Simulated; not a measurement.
The parent structure is FePt (space group P4/mmm, No. 123; a = 2.730 Å, c = 3.764 Å; ferromagnetic).

Computed with PBE (PAW, no spin-orbit coupling).

For the base:

The magnetic state comes out as ferromagnetic. The largest site moment is 2.99 μB and the shortest interatomic distance is 2.696 Å.

Perturbation: the moments start antiparallel in the pattern ↑↓ in a 4-atom cell (cell doubled with q = (0, 1/2, 0) in the reciprocal basis of the base), and the cell is relaxed again.

Starting cell:

```
FePt
1.0
   -2.73006     0.00000     0.00000
    0.00000     0.00000    -3.76390
    0.00000    -5.46013     0.00000
Fe Pt
2 2
Direct
  0.50000   0.50000   0.75000
  0.50000   0.50000   0.25000
  0.00000   0.00000   0.00000
  0.00000   0.00000   0.50000
```

Signs of the starting moments, in the order of the atoms: + − 0 0.

**Question.** Predict the new magnetic state.

**Answer.** The magnetic state changes from ferromagnetic to antiferromagnetic (moments cancel).

**Question.** How does this affect the energy relative to the base?

**Answer.** The energy goes up by 0.01 eV/atom (to 0.01 eV only: unlike meshes or grids).

**Question.** What does the calculation give for the largest site moment after the change?

**Answer.** The largest site moment stays essentially unchanged (2.99 μB → 2.95 μB).

**Question.** Estimate the effect on the shortest interatomic distance.

**Answer.** The shortest interatomic distance falls by 0.014 Å (2.696 Å → 2.682 Å).

Other magnetic orders, which the real material may have, were not ruled out. No phonon test of stability was made.
